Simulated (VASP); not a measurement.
**GaP: stress against strain**

GaP (zinc blende, F-43m, 20.808 Å³/atom and stress up to 0.18 GPa in the relaxed cell, cube axes along x, y and z) under a strain ε along a cube axis (axis z), the other axes held. PBE in VASP (plane waves, PAW), 480 eV, 10×10×10 Γ-centred mesh, Gaussian smearing 0.05 eV; ions are relaxed, or left where forces stay under 0.02 eV/Å, within the symmetry of each cell. Stress is positive for a compressed cell.

Here s stands for strain and y for stress zz.

| strain (%) | stress zz (GPa) |
|---|---|
| -3.00 | ? |
| -1.50 | 2.10 |
| -1.00 | 1.45 |
| -0.50 | 0.81 |
| 0.00 | 0.18 |
| 0.50 | -0.45 |
| 1.00 | -1.06 |
| 1.50 | -1.67 |

Taking a straight line for y over the 7 complete rows: Means: s 0, y 0.194. About the means, the sum of products is -8.7950 and the sum of squares of s is 7.0000; the slope is their ratio. Least squares gives y = 0.194 - 1.2564·s. Residuals (row less fit): 0.021, 0.000, -0.012, -0.014, -0.016, 0.002, 0.021; standard error 0.017 (degrees of freedom: 5). The slope gives the elastic constant C11 = 125.6 ± 0.7 GPa (± standard error of the fit, which holds the terms cut off).

### Question
What does the fit predict for y at s = -3.00, and how far is the calculated value from it?

### Answer
y = 0.194 - 1.2564 × (-3.0) = 3.963 GPa. The calculation gives 4.09 GPa, 0.127 GPa above the prediction (2.2 % of the range of y in the table). The row lies outside the fitted rows, so this is an extrapolation. From the scatter of the fitted rows alone, a prediction at this place has a standard error of 0.027 GPa, so the miss is 4.7 times that.

A polynomial of degree 2 through the 12 other runs of the series gives 4.09 there, so most of the miss is curvature that the fit leaves out. Rows are the converged runs of the series near zero and its far end, less any whose ions stayed unrelaxed beside relaxed ones; series whose fitted rows scatter by over a few per cent of the range, as at a crossing or softening among them, aren't shown in this form. Most that stay on the fit to the last digits aren't either.
